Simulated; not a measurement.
**Competing hops of F vacancy in CaSnF6 (R-3), charge state +1**

System: F vacancy in CaSnF6 (R-3) (charge state +1). Computed with PBE, PAW (plane waves to 420 eV).

96-site cell at the relaxed PBE lattice, the Γ point alone, smearing 0.01 eV, spin-restricted, no finite-size correction. Energies are static. The charge state is imposed; whether it is stable for some Fermi level was not computed. Forms of the defect that were not tried may lie lower.

Barriers: single points on a 2×2×2 k-point mesh shifted by half a step along c at the bands' geometries.

```csv
Route,Start site over the lowest site run (eV),Hop (Å),Forward barrier (eV),Backward barrier (eV),Neighbours at the start,Neighbours at the saddle,Saddle order,"Forward, on the band's own sampling (eV)"
one F atom jumps into the vacancy from a nearby F site,0.00,2.50,0.13,0.13,Ca at 2.42; Sn at 1.96 Å,Sn at 1.93 Å,inconclusive,0.13
one F atom jumps into the vacancy from a nearby F site,0.00,2.51,0.14,0.14,Ca at 2.41; Sn at 1.96 Å,Sn at 1.93 Å,inconclusive,0.14
```

Paths come from CI-NEB runs.   A further band (one F atom jumps into the vacancy from a nearby F site, 3.10 Å) gave 1.25 eV forward on its own sampling, 1.25 eV above the lowest site run, but its whole barrier lies in one image, so it is not taken as a result. A further band (one F atom jumps into the vacancy from a nearby F site, 3.04 Å) gave 1.20 eV forward on its own sampling, 1.20 eV above the lowest site run, but its whole barrier lies in one image, so it is not taken as a result.
